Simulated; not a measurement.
Worked calculations on one periodic cell of amorphous Al$_{32}$O$_{48}$: Al32O48, 80 atoms, volume 933.8 Å³, made by a melt-quench on the CHGNet potential and relaxed with DFT. O atoms were pushed apart under 1.9 Å during the dynamics, to hinder bonds among them. It is a model cell: composition and starting density were chosen by hand, and all elements were melted together. Level of theory: PBE, scalar-relativistic without spin-orbit coupling (plane waves to 420 eV, PAW). Sampling: a 2×2×2 Γ-centred mesh; Fermi-Dirac width 0.02 eV; no spin polarisation. Its volume was relaxed, its shape was held as a cube, and it stands at a mean pressure of 0.0 GPa with stress components up to 2.2 GPa; the relaxation ran on the zone centre alone. Its density went from a set 2.86 to 2.90 g/cm³. The cell is small and was quenched far faster than a real film, so it is one sample of the glass.

Count formal charges (Al +3, O -2). What does the count lead one to expect at the Fermi level, and what does the calculation give?

32 × (+3) + 48 × (-2) = 0. The charges balance, so the anion-derived valence states can be full and a gap can open. On this mesh the highest filled and lowest empty level lie 3.46 eV apart, the PBE gap of this cell, with a localised state at one edge or both.

Four energies for an added electron at PBE on the zone centre alone (charged cells in a uniform background, spin-polarised): neutral at the neutral geometry -44543.473 eV; charged at the neutral geometry -44535.602 eV; charged and relaxed -44535.649 eV; neutral at the charged geometry -44543.405 eV.

Find the two relaxation energies and their sum, the reorganisation energy.

On charging: -44535.602 − (-44535.649) = 0.047 eV. On discharging: -44543.405 − (-44543.473) = 0.068 eV. The sum is 0.115 eV. The carrier's level spreads over 44 of the 80 atoms' worth, more than a fifth of the atoms or a third of the atoms of its main element (six at least), and the sum is small, so it counts as a band carrier, whose relaxation energy shrinks as the cell grows. PBE's self-interaction favours spread-out carriers, so a hybrid can localise more.

Four energies for a hole at PBE on the zone centre alone (charged cells in a uniform background, spin-polarised): neutral at the neutral geometry -44543.473 eV; charged at the neutral geometry -44547.626 eV; charged and relaxed -44547.794 eV; neutral at the charged geometry -44542.789 eV.

Find the two relaxation energies and their sum, the reorganisation energy.

On charging: -44547.626 − (-44547.794) = 0.168 eV. On discharging: -44542.789 − (-44543.473) = 0.684 eV. The sum is 0.852 eV. The carrier's level spreads over 4 of the 80 atoms' worth, so it counts as localised, most on one O atom with neighbours Al 1.71 Å, Al 1.76 Å (neutral geometry). The values are uncorrected: the image energy of a point charge in this cell, 2.84 × 14.40 / (2 × 9.8) = 2.1 eV before screening, is screened by electrons alone at the fixed geometry and by ions too after relaxing, and the carrier can be spread before it relaxes, so each term can be off by up to that value times 1/ε∞, some tenths of an eV. PBE's self-interaction favours spread-out carriers, so a hybrid can localise more.
